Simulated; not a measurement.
Base system: KTaO$_{3}$ in the cubic perovskite structure (space group Pm-3m, No. 221; a = 4.0232 Å). Axes: x, y, z lie along the cube axes.

Calculations: PBE (PAW, without spin-orbit coupling), earlier PAW set.

Strains are applied to the cell and any free atomic positions relax.

One change was made to it. Results:

The band gap falls by 0.01 eV to 2.16 eV; the smallest direct gap decreases by 0.03 eV to 2.78 eV.

Question: Which change produced these results?
A) tensor shear ε_xy = −0.40 %
B) strain tensor (xx, yy, zz, yz, xz, xy) = (+0.46, +0.96, −1.82, −0.02, −1.37, +0.72) %
C) tensor shear ε_xz = −0.93 %

Answer: A, tensor shear ε_xy = −0.40 %. For comparison, the smallest direct gap in the other runs: strain tensor (xx, yy, zz, yz, xz, xy) = (+0.46, +0.96, −1.82, −0.02, −1.37, +0.72) % gives 2.68 eV; tensor shear ε_xz = −0.93 % gives 2.74 eV.

Spin-orbit coupling, missing from the scalar runs, can matter with Ta. No phonon test of stability was made.
